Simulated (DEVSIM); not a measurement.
Device: abrupt In0.49Ga0.51P n-p junction, at 300 K.

```tsv
layer (left to right)	material	thickness (μm)	Nd (cm⁻³)	Na (cm⁻³)	τn (s)	τp (s)
1	In0.49Ga0.51P	4.30	1.5e16	-	1e-9	1e-9
2	In0.49Ga0.51P	150	-	5.7e15	3e-10	1e-9
```

Left contact: ohmic. Right contact: ohmic. Voltage is applied to the left contact. Recombination: SRH at mid-gap, radiative, Auger. Mobility is μmin + (μ − μmin)/(1 + (N/Nref)^α).

Constants are typed, rounded textbook-type inputs, not results; the design itself was drawn at random and stands for no fabricated device. Values at 300 K.

```csv
parameter,In0.49Ga0.51P
gap (eV),1.89
affinity (eV),4
permittivity,11.8
Nc (cm⁻³),9e17
Nv (cm⁻³),1.3e19
μn (cm²/Vs),1500
μp (cm²/Vs),80
"μn,min",400
"μp,min",15
"Nref,n",2e16
"Nref,p",1.5e17
αn,0.7
αp,0.8
B (cm³/s),1e-10
Cn (cm⁶/s),3e-30
Cp (cm⁶/s),3e-30
```

Model (solved in DEVSIM): 1D drift-diffusion, Boltzmann statistics, complete ionisation; no tunnelling, impact ionisation, image-force lowering or self-heating.

Task: Tabulate band edges, carrier densities and field at zero bias.

Result: Energies count from the Fermi level of the right contact; mesh points crowd at the junctions.

```json
[
 {"x (μm)": "0.000", "Ec (eV)": "0.106", "Ev (eV)": "-1.784", "n (cm⁻³)": "1.5e16", "p (cm⁻³)": "< 1e2", "field (V/cm)": "≈ 0"},
 {"x (μm)": "0.04791", "Ec (eV)": "0.106", "Ev (eV)": "-1.784", "n (cm⁻³)": "1.5e16", "p (cm⁻³)": "< 1e2", "field (V/cm)": "≈ 0"},
 {"x (μm)": "0.1904", "Ec (eV)": "0.106", "Ev (eV)": "-1.784", "n (cm⁻³)": "1.5e16", "p (cm⁻³)": "< 1e2", "field (V/cm)": "≈ 0"},
 {"x (μm)": "0.6139", "Ec (eV)": "0.106", "Ev (eV)": "-1.784", "n (cm⁻³)": "1.5e16", "p (cm⁻³)": "< 1e2", "field (V/cm)": "≈ 0"},
 {"x (μm)": "2.547", "Ec (eV)": "0.106", "Ev (eV)": "-1.784", "n (cm⁻³)": "1.5e16", "p (cm⁻³)": "< 1e2", "field (V/cm)": "≈ 0"},
 {"x (μm)": "3.727", "Ec (eV)": "0.106", "Ev (eV)": "-1.784", "n (cm⁻³)": "1.5e16", "p (cm⁻³)": "< 1e2", "field (V/cm)": "≈ 0"},
 {"x (μm)": "4.123", "Ec (eV)": "0.129", "Ev (eV)": "-1.761", "n (cm⁻³)": "6.2e15", "p (cm⁻³)": "< 1e2", "field (V/cm)": "6000"},
 {"x (μm)": "4.277", "Ec (eV)": "0.460", "Ev (eV)": "-1.430", "n (cm⁻³)": "1.7e10", "p (cm⁻³)": "< 1e2", "field (V/cm)": "39000"},
 {"x (μm)": "4.312", "Ec (eV)": "0.607", "Ev (eV)": "-1.283", "n (cm⁻³)": "5.7e7", "p (cm⁻³)": "< 1e2", "field (V/cm)": "43000"},
 {"x (μm)": "4.385", "Ec (eV)": "0.896", "Ev (eV)": "-0.994", "n (cm⁻³)": "790", "p (cm⁻³)": "260", "field (V/cm)": "37000"},
 {"x (μm)": "4.603", "Ec (eV)": "1.488", "Ev (eV)": "-0.402", "n (cm⁻³)": "< 1e2", "p (cm⁻³)": "2.3e12", "field (V/cm)": "18000"},
 {"x (μm)": "5.640", "Ec (eV)": "1.690", "Ev (eV)": "-0.200", "n (cm⁻³)": "< 1e2", "p (cm⁻³)": "5.7e15", "field (V/cm)": "≈ 0"},
 {"x (μm)": "8.382", "Ec (eV)": "1.690", "Ev (eV)": "-0.200", "n (cm⁻³)": "< 1e2", "p (cm⁻³)": "5.7e15", "field (V/cm)": "≈ 0"},
 {"x (μm)": "16.64", "Ec (eV)": "1.690", "Ev (eV)": "-0.200", "n (cm⁻³)": "< 1e2", "p (cm⁻³)": "5.7e15", "field (V/cm)": "≈ 0"},
 {"x (μm)": "57.98", "Ec (eV)": "1.690", "Ev (eV)": "-0.200", "n (cm⁻³)": "< 1e2", "p (cm⁻³)": "5.7e15", "field (V/cm)": "≈ 0"},
 {"x (μm)": "118.3", "Ec (eV)": "1.690", "Ev (eV)": "-0.200", "n (cm⁻³)": "< 1e2", "p (cm⁻³)": "5.7e15", "field (V/cm)": "≈ 0"},
 {"x (μm)": "142.4", "Ec (eV)": "1.690", "Ev (eV)": "-0.200", "n (cm⁻³)": "< 1e2", "p (cm⁻³)": "5.7e15", "field (V/cm)": "≈ 0"},
 {"x (μm)": "150.3", "Ec (eV)": "1.690", "Ev (eV)": "-0.200", "n (cm⁻³)": "< 1e2", "p (cm⁻³)": "5.7e15", "field (V/cm)": "≈ 0"},
 {"x (μm)": "153.4", "Ec (eV)": "1.690", "Ev (eV)": "-0.200", "n (cm⁻³)": "< 1e2", "p (cm⁻³)": "5.7e15", "field (V/cm)": "≈ 0"},
 {"x (μm)": "154.0", "Ec (eV)": "1.690", "Ev (eV)": "-0.200", "n (cm⁻³)": "< 1e2", "p (cm⁻³)": "5.7e15", "field (V/cm)": "≈ 0"},
 {"x (μm)": "154.2", "Ec (eV)": "1.690", "Ev (eV)": "-0.200", "n (cm⁻³)": "< 1e2", "p (cm⁻³)": "5.7e15", "field (V/cm)": "≈ 0"},
 {"x (μm)": "154.3", "Ec (eV)": "1.690", "Ev (eV)": "-0.200", "n (cm⁻³)": "< 1e2", "p (cm⁻³)": "5.7e15", "field (V/cm)": "≈ 0"}
]
```
